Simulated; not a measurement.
# Computed paths: In-vacancy pair in cubic BaZrO3, charge state +1

Defect migration in cubic BaZrO3: In-vacancy pair (In on one host Zr site, one O site vacant), charge state +1. Level of theory: PBE, PAW (plane waves to 420 eV).

Settings: 60 host sites, the relaxed PBE lattice, the Γ point alone, smearing 0.01 eV, spin-restricted, no image-charge correction. Energies are static. Spin-orbit coupling is left out. The cubic host may be soft against distortion at this level of theory, so the defect can set off distortions of the whole cell. The charge state is imposed; whether it is stable for some Fermi level was not computed. Forms of the defect that were not tried may lie lower.

Barriers: single points on a 2×2×2 k-point mesh shifted by half a step at the bands' geometries (they differ from the bands' own by up to 0.22 eV, and are uncertain by about as much).

```
Route                                                                                              Start site over the lowest site run (eV)  Hop (Å)  Forward barrier (eV)  Backward barrier (eV)   Neighbours at the start  Neighbours at the saddle                        Saddle order  Forward, on the band's own sampling (eV)
-------------------------------------------------------------------------------------------------  ----------------------------------------  -------  --------------------  ---------------------  ------------------------  ------------------------  ----------------------------------  ----------------------------------------
a nearby O atom hops onto the vacant site (In-vacancy distance between ideal sites 2.11 → 4.73 Å)                                      0.06     2.29                  0.51                   0.21  Zr at 2.03, Zr at 2.35 Å              Zr at 1.94 Å  not checked, on a symmetry element                                      0.43
a nearby O atom hops onto the vacant site (In-vacancy distance between ideal sites 2.11 → 4.73 Å)                                      0.00     2.46                  0.60                   0.16  Zr at 2.06, Zr at 2.16 Å              Zr at 1.95 Å                         not checked                                      0.72
```

In the ideal cubic crystal both routes are the same hop. They differ here through the elongated cell (2×2×3 repeats) and its distortions, so the gap between their barriers is no property of two distinct jumps. Along both routes the host distorts as well: several Ba atoms shift by 0.12 to 0.14 Å along the first and by 0.14 to 0.21 Å along the second, so neither barrier is that of the O hop alone. Paths come from CI-NEB runs.  A band can be held on a symmetry element, so unchecked saddle points there may be too high. A further band (a nearby O atom hops onto the vacant site (In-vacancy distance between ideal sites 2.11 → 4.73 Å), 2.54 Å) gave 0.86 eV forward on its own sampling, 0.86 eV above the lowest site run, but the program raised a doubt about an end point of the band, so it is not taken as a result. A further band (a nearby O atom hops onto the vacant site (In-vacancy distance between ideal sites 2.11 Å throughout), 2.57 Å) gave 0.74 eV forward on its own sampling, 0.74 eV above the lowest site run, but a shoulder points to a second hump between its images, so it is not taken as a result. A further band (a nearby O atom hops onto the vacant site (In-vacancy distance between ideal sites 2.11 Å throughout), 2.96 Å) gave 1.30 eV forward on its own sampling, 1.30 eV above the lowest site run, but much of the cell moves along it, so it is not taken as a result.
